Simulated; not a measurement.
Cell of Y-slab on MoTe2 (a run towards one local minimum of the spacing) (MoTe2 trigonal-prismatic (1H); facing Y atop Te, held by symmetry; layers strained to one cell), atoms relaxed in a fixed cell:

```yaml
crystal:
  lattice:
    - [3.50361, 0.00000, 0.00000]
    - [-1.75181, 3.03422, 0.00000]
    - [0.00000, 0.00000, 32.95000]
  atoms:
    - { symbol: Te, position: [0.66667, 0.33333, 0.26798] }
    - { symbol: Mo, position: [0.33333, 0.66667, 0.32305] }
    - { symbol: Te, position: [0.66667, 0.33333, 0.37862] }
    - { symbol: Y, position: [0.66667, 0.33333, 0.47264] }
    - { symbol: Y, position: [0.00000, 0.00000, 0.55906] }
    - { symbol: Y, position: [0.66667, 0.33333, 0.64670] }
    - { symbol: Y, position: [0.00000, 0.00000, 0.73193] }
```

Method: PBE+D3(BJ) (plane waves to 420 eV, PAW). No spin–orbit coupling; the runs are not spin-polarised. Its k-point mesh 15×15×1, Fermi–Dirac width 0.05 eV. A dipole correction is on.

Question: Give the plane-averaged electrostatic potential energy of an electron along the normal (the smooth PAW potential), about its mean over the cell, from 5 Å under the lowest atom to 5 Å over the highest.

Answer: 
```
z (Å) | V (eV)
    3.954 | ############################## 5.56
    4.247 | ############################## 5.56
    4.540 | ############################## 5.56
    4.833 | ############################## 5.56
    5.126 | ############################## 5.56
    5.418 | ############################## 5.55
    5.711 | ############################## 5.55
    5.858 | ############################## 5.54
    6.151 | ############################## 5.52
    6.444 | ############################## 5.47
    6.736 | ############################## 5.36
    7.029 | ############################# 5.11
    7.322 | ############################ 4.55
    7.615 | ########################## 3.29
    7.908 | ###################### 0.24
    8.201 | ################# -2.59
    8.494 | ################### -1.28
    8.787 | ####################### 0.97
    9.080 | #################### -0.64
    9.372 | ################ -3.61
    9.519 | ############### -4.11
    9.812 | ############### -4.11
   10.105 | ######### -7.62
   10.398 | ## -12.20
   10.690 |  -13.70
   10.983 | #### -11.03
   11.276 | ############ -6.19
   11.569 | ############### -3.93
   11.862 | ############### -4.05
   12.155 | ################### -1.59
   12.448 | ####################### 0.81
   12.741 | #################### -0.76
   12.887 | ################## -2.14
   13.180 | ################## -2.44
   13.473 | ####################### 0.89
   13.766 | ########################## 2.89
   14.059 | ########################## 2.89
   14.352 | ######################## 1.59
   14.644 | #################### -1.18
   14.937 | ############ -6.17
   15.230 | #### -10.90
   15.523 | # -12.94
   15.816 | ### -11.68
   16.109 | ########## -7.42
   16.402 | ################## -2.04
   16.548 | ##################### -0.03
   16.841 | ######################## 1.87
   17.134 | ######################## 1.90
   17.427 | ###################### 0.12
   17.720 | ############### -4.35
   18.013 | ###### -9.56
   18.306 | ## -12.50
   18.598 | ## -12.16
   18.891 | ######## -8.62
   19.184 | ################ -3.27
   19.477 | ###################### 0.64
   19.770 | ######################### 2.03
   20.063 | ######################## 1.74
   20.209 | ####################### 0.97
   20.502 | ################# -2.51
   20.795 | ######### -7.85
   21.088 | ### -11.75
   21.381 | ## -12.56
   21.674 | ###### -10.06
   21.967 | ############# -5.04
   22.260 | ##################### -0.26
   22.552 | ######################## 1.79
   22.845 | ######################## 1.86
   23.138 | ##################### -0.01
   23.431 | ############## -4.65
   23.578 | ########## -7.43
   23.870 | ### -11.75
   24.163 | # -13.06
   24.456 | #### -11.05
   24.749 | ########### -6.37
   25.042 | ################### -1.47
   25.335 | ####################### 1.22
   25.628 | ########################## 2.71
   25.921 | ########################### 3.60
   26.214 | ############################ 4.12
   26.506 | ############################ 4.42
   26.799 | ############################ 4.59
   27.092 | ############################# 4.68
   27.239 | ############################# 4.71
   27.532 | ############################# 4.75
   27.824 | ############################# 4.77
   28.117 | ############################# 4.78
   28.410 | ############################# 4.79
   28.703 | ############################# 4.79
   28.996 | ############################# 4.79
```
